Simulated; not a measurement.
```
CELL_PARAMETERS angstrom
      4.67978     0.00000     0.00000
      0.00000     4.67978     0.00000
      0.00000     0.00000    19.91684
ATOMIC_POSITIONS crystal
  Cd 0.00000 0.00000 0.00000
  Te 0.50000 0.00000 0.08305
  Cd 0.50000 0.50000 0.16610
  Te 0.00000 0.50000 0.24915
  Cd 0.00000 0.00000 0.33220
  Te 0.50000 0.00000 0.41524
  Cd 0.50000 0.50000 0.49829
  Te 0.00000 0.50000 0.58134
  Hg 0.00000 0.00000 0.66524
  Te 0.50000 0.00000 0.74915
  Hg 0.50000 0.50000 0.83305
  Te 0.00000 0.50000 0.91695
```

All values below come from PBE (plane waves to 420 eV, PAW). Scalar-relativistic, without spin–orbit coupling; with elements this heavy it can move edges by tenths of an eV. Its k-point mesh 7×7×2, Fermi–Dirac width 0.01 eV.

Q: This cell holds two materials in layers. Name them, and give its gap.

A: A (001) superlattice of 4 double layers of CdTe and 2 of HgTe (both in the zinc blende type), in-plane lattice that of CdTe; the cell holds Cd4Te6Hg2.
- PBE gap of the superlattice over the mesh and listed points off it = under 0.05 eV
